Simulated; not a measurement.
CdTe under load (space group R3m), r2SCAN with spin-orbit coupling, rigid bands. Condition of this run: uniaxial stress along [111] of -0.5 GPa (compression positive) (the target of the relaxation). Band gap 0.97 eV, N_c = 7.34e17 cm⁻³ and N_v = 9.31e18 cm⁻³ at 300 K, conductivity masses of 0.0985 mₑ (electrons) and 0.501 mₑ (holes), from the conductivity averaged over directions. Holes are heavier along [111] than across it. Take k_BT = 0.02585 eV.

Question: What thermal injection velocity √(2k_BT/πm) limits a ballistic channel?

Answer: 1.71e7 cm/s for electrons and 7.60e6 cm/s for holes, a ratio of √(m_h/m_e) = 2.26, for dilute carriers.

Question: Find the intrinsic carrier density and the intrinsic Fermi level.

Answer: n_i = √(N_c N_v) exp(−E_g/2k_BT) = 2.61e18 × exp(−18.76) = 1.9e10 cm⁻³. The level lies (k_BT/2) ln(N_v/N_c) = 33 meV from mid-gap (positive towards the conduction band). Each 0.1 eV added to the gap lowers n_i by a factor of 6.9.

Rigid bands with the computed gap, which r2SCAN puts too low for CdTe, so that the real n_i is far smaller; masses take one relaxation time for all states. Geometry: cell and atoms relaxed with PBEsol.
